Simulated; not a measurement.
**Pb, response to strain**

Base system: Pb in the fcc (Cu type) structure (space group Fm-3m, No. 225; a = 5.0400 Å; relaxed with 0.1 eV smearing). Axes: x, y, z lie along the cube axes.

Strains are applied to the cell and any free atomic positions relax.

All numbers come from PBE (plane waves to 420 eV, PAW, spin-orbit coupling left out).

Notes on the quantities. energy relative to the base: free energy F; pressure: mean of the normal stresses, compression positive.

| variant | shortest interatomic distance | energy relative to the base | pressure |
|---|---|---|---|
| base | 3.564 Å | 0 meV/atom | 0.0 GPa |
| uniaxial strain ε_zz = −2.50 % | 3.520 Å | (withheld) | 1.1 GPa |
| uniaxial strain ε_zz = −1.50 % | 3.537 Å | (withheld) | (withheld) |
| uniaxial strain ε_zz = −1.00 % | 3.546 Å | +0.5 meV/atom | 0.4 GPa |
| uniaxial strain ε_zz = −0.50 % | 3.555 Å | +0.1 meV/atom | 0.2 GPa |
| uniaxial strain ε_zz = +0.50 % | 3.564 Å | +0.1 meV/atom | -0.2 GPa |
| uniaxial strain ε_zz = +1.00 % | 3.564 Å | +0.5 meV/atom | -0.4 GPa |
| uniaxial strain ε_zz = +1.50 % | 3.564 Å | +1.0 meV/atom | -0.6 GPa |
| uniaxial strain ε_zz = +2.00 % | 3.564 Å | (withheld) | -0.7 GPa |
| uniaxial strain ε_zz = +2.50 % | 3.564 Å | +2.8 meV/atom | -0.9 GPa |

Task: What belongs in the blanks?

Result: 
- uniaxial strain ε_zz = −2.50 %, energy relative to the base: +3.1 meV/atom
- uniaxial strain ε_zz = −1.50 %, energy relative to the base: +1.1 meV/atom
- uniaxial strain ε_zz = −1.50 %, pressure: 0.6 GPa
- uniaxial strain ε_zz = +2.00 %, energy relative to the base: +1.8 meV/atom

Whether these cells are dynamically stable was not tested.

The program is an electronic-structure code.
